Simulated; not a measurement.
Take WS2 in the 2H-MoS2 type structure (space group P6_3/mmc, No. 194; a = 3.1149 Å, c = 11.7733 Å; layered, stacked along the Cartesian z axis) as the base. Axes: x lies along a and z along c of the hexagonal cell.

Now apply this change: uniaxial stress, 8 GPa tension along x; all other stress components relax to zero.

Levels (PAW, earlier PAW set): PBEsol-D3(BJ) (420 eV, without spin-orbit coupling); r2SCAN (500 eV, scalar-relativistic without spin-orbit coupling); HSE06 (420 eV, spin-orbit coupling left out); PBEsol+SOC (420 eV, spin-orbit coupling included).

One geometry, relaxed with PBEsol-D3(BJ), under each level:

The valence-band top lists the three highest levels at Γ (Kramers pairs under SOC), from the VBM.

| level | band gap | lowest conduction level above the VBM at special points | valence-band top at Γ | hole mass |
|---|---|---|---|---|
| PBEsol-D3(BJ) | 0.66 eV | C₀ 0.98 eV; Σ₀ 0.98 eV; A₀ 0.99 eV; E₀ 0.99 eV | 0.00, -1.20, -1.45 eV | 0.32 mₑ along x, 0.51 mₑ along y, 1.1 mₑ along z (at Γ) |
| r2SCAN | 0.81 eV | C₀ 1.08 eV; Σ₀ 1.08 eV; A₀ 1.08 eV; E₀ 1.08 eV | – | – |
| HSE06 | 1.20 eV | C₀ 1.44 eV; Σ₀ 1.44 eV; A₀ 1.44 eV; Γ 2.40 eV | – | – |
| PBEsol+SOC | 0.62 eV | C₀ 0.91 eV; Σ₀ 0.91 eV; A₀ 0.93 eV; E₀ 0.93 eV | 0.00, -1.23, -1.43 eV | 0.32 mₑ along x, 0.51 mₑ along y, 1.1 mₑ along z (at Γ) |

Single points use the geometry relaxed with PBEsol-D3(BJ). HSE06 gaps are upper bounds (no full band path). Differences between runs with and without spin-orbit coupling are approximate. Spin-orbit coupling, missing from the scalar runs, can matter with W. Load acts through the strain it causes; cell and atoms are relaxed under it. Effective masses come from finite differences of ±0.01 Å⁻¹. Stability under load was not tested beyond the relaxation. Labels are those of the standard path for the cell's own space group.
